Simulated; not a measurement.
Ru vacancy + Al on the Ru site in hcp Ru. Computed with PBE, PAW (plane waves to 420 eV).

The input as run:

Input:
```yaml
crystal:
  lattice:
    - [8.16420279, 0.0, 0.0]
    - [0.0, 9.42720936, 0.0]
    - [0.0, 0.0, 8.58608768]
  atoms:
    - { symbol: Ru, position: [-0.002509702, 0.3305874512, 0.3779320042] }
    - { symbol: Ru, position: [0.164405358, 0.0868104943, 0.3749327742] }
    - { symbol: Al, position: [0.1626738087, 0.4134193235, 0.125] }
    - { symbol: Ru, position: [0.0003487486, 0.1654243832, 0.625] }
    - { symbol: Ru, position: [-0.002509702, 0.3305874512, 0.8720679958] }
    - { symbol: Ru, position: [0.164405358, 0.0868104943, 0.8750672258] }
    - { symbol: Ru, position: [0.1654748511, 0.415554008, 0.625] }
    - { symbol: Ru, position: [-0.0007583239, 0.6673859445, 0.125] }
    - { symbol: Ru, position: [-0.000307131, 0.8348088546, 0.3750712433] }
    - { symbol: Ru, position: [0.1672148502, 0.5833318125, 0.3784085435] }
    - { symbol: Ru, position: [0.1659868123, 0.9180858649, 0.125] }
    - { symbol: Ru, position: [-0.0002490697, 0.6681170505, 0.625] }
    - { symbol: Ru, position: [-0.000307131, 0.8348088546, 0.8749287567] }
    - { symbol: Ru, position: [0.1672148502, 0.5833318125, 0.8715914565] }
    - { symbol: Ru, position: [0.1668327459, 0.9188414459, 0.625] }
    - { symbol: Ru, position: [0.3381138823, 0.1633425256, 0.125] }
    - { symbol: Ru, position: [0.3312085238, 0.3322440788, 0.3775880606] }
    - { symbol: Ru, position: [0.5007225848, 0.0818903996, 0.3758302331] }
    - { symbol: Ru, position: [0.5026121748, 0.4175916105, 0.125] }
    - { symbol: Ru, position: [0.3328888391, 0.1651305163, 0.625] }
    - { symbol: Ru, position: [0.3312085238, 0.3322440788, 0.8724119394] }
    - { symbol: Ru, position: [0.5007225848, 0.0818903996, 0.8741697669] }
    - { symbol: Ru, position: [0.5005475638, 0.4165076349, 0.625] }
    - { symbol: Ru, position: [0.3339651713, 0.6700879091, 0.125] }
    - { symbol: Ru, position: [0.3330858524, 0.8333885313, 0.3751375031] }
    - { symbol: Ru, position: [0.4997668896, 0.5841931137, 0.3754153518] }
    - { symbol: Ru, position: [0.4982347542, 0.9169037482, 0.125] }
    - { symbol: Ru, position: [0.3339190794, 0.6674703541, 0.625] }
    - { symbol: Ru, position: [0.3330858524, 0.8333885313, 0.8748624969] }
    - { symbol: Ru, position: [0.4997668896, 0.5841931137, 0.8745846482] }
    - { symbol: Ru, position: [0.4999635131, 0.9161013433, 0.625] }
    - { symbol: Ru, position: [0.6639264858, 0.1655763436, 0.125] }
    - { symbol: Ru, position: [0.6671186992, 0.3329765191, 0.3754408418] }
    - { symbol: Ru, position: [0.8366471583, 0.084961382, 0.3738336308] }
    - { symbol: Ru, position: [0.8297250583, 0.4161218159, 0.125] }
    - { symbol: Ru, position: [0.6675241971, 0.166336393, 0.625] }
    - { symbol: Ru, position: [0.6671186992, 0.3329765191, 0.8745591582] }
    - { symbol: Ru, position: [0.8366471583, 0.084961382, 0.8761663692] }
    - { symbol: Ru, position: [0.8339149636, 0.4159804149, 0.625] }
    - { symbol: Ru, position: [0.670847158, 0.6659797271, 0.125] }
    - { symbol: Ru, position: [0.6668579678, 0.832461804, 0.3750913992] }
    - { symbol: Ru, position: [0.834673388, 0.5839020903, 0.3765556676] }
    - { symbol: Ru, position: [0.835583765, 0.9166150305, 0.125] }
    - { symbol: Ru, position: [0.6673288545, 0.6656099809, 0.625] }
    - { symbol: Ru, position: [0.6668579678, 0.832461804, 0.8749086008] }
    - { symbol: Ru, position: [0.834673388, 0.5839020903, 0.8734443324] }
    - { symbol: Ru, position: [0.832826089, 0.9180907691, 0.625] }
  host:
    repeats: [3, 2, 2]
    atoms:
      - { symbol: Ru, position: [0.0, 0.3332256, 0.25] }
      - { symbol: Ru, position: [0.0, 0.6667744, 0.75] }
      - { symbol: Ru, position: [0.5, 0.1667744, 0.75] }
      - { symbol: Ru, position: [0.5, 0.8332256, 0.25] }
basis:
  ecutwfc: 420
  ecutrho_ratio: 4
  xc_grid: 2
kpoints:
  mp_grid: { grid: [4, 4, 4], shift: [0.5, 0.5, 0.5] }
hamiltonian:
  xc: pbe
  dispersion: none
  pseudopotentials: { kind: paw }
scf:
  n_extra_bands: 84
  occupations: { method: fermi_dirac, width: 0.05 }
checkpoint:
  read: qp0m0.run
  write: qp0m0.mesh.run
  write_every: 1000
  write_wavefunctions: false
output:
  forces: true
  eigenvalues: true
  eigenstates:
    kpoints:
      - [0.0, 0.0, 0.0]
    e_range: [-1.0, 1.0]
    localisation: true
```

Log, shortened and rounded:

```
WARN dft: RAYON_NUM_THREADS=8 ignored (pool sized by the plan → 8); use --threads N
Pseudopotentials: kind: paw
Pseudopotential: Ru, paw, valence charge 16
Pseudopotential: Al, paw, valence charge 3
Functional definition: PBE
Crystal: 47 atoms, lattice volume = 660.834 Å³
Basis set: ecut = 420 eV, 12969 PW (Γ), exchange–correlation on 120×128×120 points (8 copies of the dense FFT grid, shifted against one another)
Bands: 454, of which v1, the nominal top of the filled ones, is band 370 counted from 1 (369 counted from 0)
Symmetry: 2 space group operations
Space group: Pm (ITA 6), of the structure as read, at distance tolerance 8.7e-5 Å
k-points: 16 of 64 (time reversal used)
Initial density: read from a saved state, or passed on in memory by an earlier SCF of this step, an earlier step, the calling program or the single point that …
Stability of the state it starts from, as read at its close in the unpolarized treatment …
Initial wavefunctions: pseudopotential atomic-orbital guess
Eigensolver: davidson
Functional: x = pbe(κ = 0.804, μ = 0.219515), c = pbe(β = 0.066725)
iter 1 solved again at ethr=9.90e-8 eV; its pass at ethr=3.10e-3 eV (dr2=7.32e-4 eV) is discarded
SCF iter   1: F=—  HF=-270955.326721 eV  |F-HF|=—  |Δ(HF+E_count)|=         —  Δρ=1.48e-6  dr2=4.03e-8  ethr=9.90e-8  ⟨swp⟩=4.0  Hψ=45687  notcnv=0
all-band conjugate gradients solve this SCF's bands
preconditioner: auto → Kerker (q_TF=auto, 2.780 Å⁻¹)
SCF iter   2: F=—  HF=-270955.326904 eV  |F-HF|=—  |Δ(HF+E_count)|=   1.82e-4  Δρ=8.79e-7  dr2=8.73e-9  ethr=5.45e-12  ⟨swp⟩=3.2  Hψ=31733  notcnv=0
SCF iter   3: F=-270955.326904 eV  HF=-270955.326904 eV  |F-HF|=1.63e-9  |Δ(HF+E_count)|=  2.91e-10  Δρ=5.25e-7  dr2=4.46e-9  ethr=1.18e-12  ⟨swp⟩=1.0  Hψ=14592  notcnv=0
SCF 1 converged in 3 iterations: F = -270955.326904 eV  dr2 = 4.46e-9
NSCF: frozen V_eff on 1 k-points
SCF converged after 3 iterations
Free energy (F): -270955.326904 eV
Harris-Foulkes:  -270955.326904 eV  (|F-HF|=1.63e-9)
Internal energy: -270954.960939 eV  (E = F + TS)
E sigma→0 (E₀):  -270955.143921 eV
Entropy (-TS):   -0.365965 eV (-7.786 meV/atom)
Fermi energy:    22.245612 eV
--- Per-component energies (eV) ---
  E_band       = -3268.753505
  E_kinetic    = 23654.023014
  E_local      = -63874.606142  (includes V_loc(G=0)·N_el)
  E_nonlocal   = 15788.393299
  E_hartree    = 21192.185101
  E_xc         = -8797.653506
  E_vxc        = -11023.435037  (∫ρ·V_xc dr)
  E_paw        = -159659.088836  (= ΣΔE_a)
  E_vpaw       = -10197.493230  (= ΣTr[D̂ρ^β])
  E_aug_tail   = -0.008691  (compensation charges beyond the density's cutoff)
  E_ewald      = -99258.205177
  E_smearing   = -0.365965  (= −TS)
  E_closure    = 0.000000  (closes the sum)
  Σ components = -270955.326904   (vs F -270955.326904, Δ=0.00e0)
  [band-id]    e_kinetic+e_local+e_nonlocal+2·e_hartree+e_vxc+e_vpaw+e_augmentation_tail = -3268.756585   (vs E_band -3268.753505, Δ=-3.08e-3)
--- Forces (eV/Å), atoms counted from 1 ---
  atom   1  Ru    -0.00140584    -0.00289828     0.00287374
  atom   2  Ru     0.00233890     0.00893608    -0.00111296
  atom   3  Al    -0.00909418    -0.00667883     0.00000000
  atom   4  Ru     0.00207660    -0.00518382     0.00000000
  atom   5  Ru    -0.00140584    -0.00289828    -0.00287374
  atom   6  Ru     0.00233890     0.00893608     0.00111296
  atom   7  Ru    -0.00105672     0.00300911     0.00000000
  atom   8  Ru     0.00093944     0.00385579     0.00000000
  atom   9  Ru    -0.00309277    -0.00531271     0.00098971
  atom  10  Ru     0.00338545     0.00406779    -0.00091037
  atom  11  Ru     0.00038439    -0.00624854     0.00000000
  atom  12  Ru     0.00031775    -0.00130991     0.00000000
  atom  13  Ru    -0.00309277    -0.00531271    -0.00098971
  atom  14  Ru     0.00338545     0.00406779     0.00091037
  atom  15  Ru    -0.00176308     0.00090879     0.00000000
  atom  16  Ru     0.00523084    -0.00058729     0.00000000
  atom  17  Ru    -0.00189725    -0.00521314    -0.00020989
  atom  18  Ru    -0.00090859     0.00163842    -0.00042865
  atom  19  Ru    -0.00125792     0.00353895     0.00000000
  atom  20  Ru    -0.00295262    -0.00190509     0.00000000
  atom  21  Ru    -0.00189725    -0.00521314     0.00020989
  atom  22  Ru    -0.00090859     0.00163842     0.00042865
  atom  23  Ru     0.00003650     0.00180185     0.00000000
  atom  24  Ru     0.00070428     0.00303465     0.00000000
  atom  25  Ru     0.00005012    -0.00411664    -0.00017484
  atom  26  Ru    -0.00115000     0.00338346    -0.00251856
  atom  27  Ru    -0.00899058    -0.00195849     0.00000000
  atom  28  Ru     0.00011659    -0.00290816     0.00000000
  atom  29  Ru     0.00005012    -0.00411664     0.00017484
  atom  30  Ru    -0.00115000     0.00338346     0.00251856
  atom  31  Ru    -0.00077143     0.00248593     0.00000000
  atom  32  Ru     0.00601017    -0.00375396     0.00000000
  atom  33  Ru     0.00253574    -0.00331323     0.00388124
  atom  34  Ru     0.00114753     0.00465462    -0.00501677
  atom  35  Ru    -0.00362073     0.00105696     0.00000000
  atom  36  Ru     0.00252364    -0.00021399     0.00000000
  atom  37  Ru     0.00253574    -0.00331323    -0.00388124
  atom  38  Ru     0.00114753     0.00465462     0.00501677
  atom  39  Ru    -0.00126236     0.00224448     0.00000000
  atom  40  Ru     0.00299641    -0.00335187     0.00000000
  atom  41  Ru    -0.00084049    -0.00209381     0.00050308
  atom  42  Ru     0.00185458     0.00366530    -0.00219133
  atom  43  Ru     0.00232476     0.00713339     0.00000000
  atom  44  Ru     0.00156384    -0.00436598     0.00000000
  atom  45  Ru    -0.00084049    -0.00209381    -0.00050308
  atom  46  Ru     0.00185458     0.00366530     0.00219133
  atom  47  Ru     0.00151303     0.00259975     0.00000000
  max |Σ_I F_I| component: 3.42e-6 eV/Å
--- Band table (eV; the first three rows and the last of 16) ---
  k-point 0: bands = [bands 359 to 380 of 454] ["21.6656", "21.7527", "21.8241", "21.8747", "21.9654", "21.9977", "22.0555", "22.1420", "22.1596", "22.2276", "22.2800", "22.3361", "22.4215", "22.4643", "22.5038", "22.5214", "22.5602", "22.5982", "22.6340", "22.6997", "22.7447", "22.7859"]
  k-point 1: bands = [bands 359 to 380 of 454] ["21.9444", "21.9592", "21.9836", "22.0036", "22.0496", "22.0655", "22.1077", "22.1545", "22.1671", "22.2049", "22.2278", "22.2781", "22.3020", "22.3287", "22.3635", "22.3852", "22.4232", "22.4616", "22.5059", "22.5688", "22.6267", "22.6600"]
  k-point 2: bands = [bands 359 to 380 of 454] ["21.6461", "21.6883", "21.7233", "21.7691", "21.8365", "21.9419", "21.9787", "22.0189", "22.1127", "22.2247", "22.2666", "22.3138", "22.3637", "22.4105", "22.4491", "22.4862", "22.5104", "22.5700", "22.6106", "22.6943", "22.7228", "22.7371"]
  k-point 15: bands = [bands 359 to 380 of 454] ["21.8126", "21.9000", "21.9504", "21.9654", "21.9843", "22.0338", "22.0533", "22.0907", "22.1507", "22.1718", "22.2234", "22.2860", "22.3212", "22.3456", "22.3751", "22.4269", "22.4653", "22.5214", "22.5625", "22.5922", "22.6572", "22.6665"]
```
